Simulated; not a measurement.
**Alloy series in Li**

The parent structure is Li in the bcc (W type) structure (space group Im-3m, No. 229; a = 3.435 Å).

The other end (x = 1) is Na in the bcc (W type) structure (space group Im-3m, No. 229): 36.92 Å³/atom, gap zero.

Na replaces a fraction x of Li; each row is one arrangement (x, atoms in the cell, starting space group or random), fully relaxed.

The values are results of PBE, PAW, 420 eV (scalar-relativistic without spin-orbit coupling), earlier PAW set, not measurements.

Candidates:
(a) x(Na) = 0.333, 3 atoms, I4/mmm
(b) x(Na) = 0.25, 4 atoms, P2/m
(c) x(Na) = 0.75, 4 atoms, Immm
(d) x(Na) = 0.5, 4 atoms, P2_1/m

Before the change:

| Property | Result |
|---|---|
| Shortest interatomic distance | 2.975 Å |

Order them by shortest interatomic distance, lowest first.

(b) x(Na) = 0.25, 4 atoms, P2/m (2.966 Å), (a) x(Na) = 0.333, 3 atoms, I4/mmm (3.029 Å), (d) x(Na) = 0.5, 4 atoms, P2_1/m (3.140 Å), (c) x(Na) = 0.75, 4 atoms, Immm (3.356 Å)

These are small ordered cells, not random alloys; other orderings at the same x differ. No phonon test of stability was made. Under x(Na) = 0.333, 3 atoms, I4/mmm the cell changed shape so far that it is another structure.
